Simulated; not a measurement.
The parent structure is Ag₂O (space group Pn-3m, No. 224; a = 4.707 Å). Axes: x, y, z lie along the cube axes.

Level of theory: PBEsol (plane waves to 420 eV, PAW, no SOC).

Base values:

The pressure comes out as 0.0 GPa and the shortest interatomic distance is 2.038 Å. The band gap is zero.

It is then changed as follows: the cell is compressed by 3.00 % along z with no lateral relaxation, atoms relaxed at fixed cell.

What does the calculation give for the pressure after the change?

The pressure (mean of the normal stresses, compression positive) goes from zero to 2.8 GPa.

Predict the new energy relative to the base.

The energy grows by 4.5 meV/atom.

What does the calculation give for the shortest interatomic distance after the change?

The shortest interatomic distance decreases by 0.020 Å to 2.018 Å.

How does this affect the band gap?

The band gap stays practically zero: the levels on the 7 × 7 × 7 k-mesh are 0.007 eV apart, too little to call it an opened gap.

The cells carry an imposed strain or load. No phonon test of stability was made. All final runs are without spin polarisation. Real Ag2O is a semiconductor: the zero gap is the functional's error, not a property of the material.

The program is a quantum-chemistry and plane-wave code.
